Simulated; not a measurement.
Take NbN in the rock salt structure (space group Fm-3m, No. 225; a = 4.422 Å; relaxed with 0.1 eV smearing) as the base. Axes: x, y, z lie along the cube axes.

Calculations: PBE, scalar-relativistic without spin-orbit coupling.

One change was made to it. Uniaxial strains hold the other cell strains at zero; biaxial strains let the out-of-plane cell length relax. Results:

```csv
quantity,base,after
volume per atom,10.81 Å³,10.44 Å³
energy relative to the base (free energy F),0 meV/atom,+29 meV/atom
space group,Fm-3m (No. 225),I4/mmm (No. 139)
pressure,0.0 GPa,12.3 GPa
```

Q: Which of these changes matches the shifts?
A) biaxial strain −2.39 %, plane normal [001]
B) uniaxial strain ε_zz = −0.47 %
C) uniaxial strain ε_yy = −3.38 %

A: C, uniaxial strain ε_yy = −3.38 %. For comparison, the energy relative to the base in the other runs: biaxial strain −2.39 %, plane normal [001] gives +31 meV/atom; uniaxial strain ε_zz = −0.47 % gives +0.5 meV/atom.

Relaxations can't break the symmetry they start with, and stability was not tested.
